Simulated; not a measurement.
Start from AlN in the zinc blende structure (space group F-43m, No. 216; a = 4.4032 Å). Axes: x, y, z lie along the cube axes.

Calculations: PBE/PAW, spin-orbit coupling left out.

Now apply this change: uniaxial strain ε_zz = −0.50 %, all other strain components held at zero, atoms relaxed at fixed cell.

Q: Predict the stress tensor and what it implies for the stiffness.

A: Stress of the strained cell less that of the base (GPa, compression positive):
```
   0.76    0.00    0.00
   0.00    0.76    0.00
   0.00    0.00    1.41
```

Then −Δσ_ii/ε with ε = -0.0050 gives relaxed-ion elastic constants: C33 ≈ 282 GPa, C13 ≈ 151 GPa and C23 ≈ 151 GPa.

Whether these cells are dynamically stable was not tested. This is not the structure that AlN has at room temperature and ambient pressure.
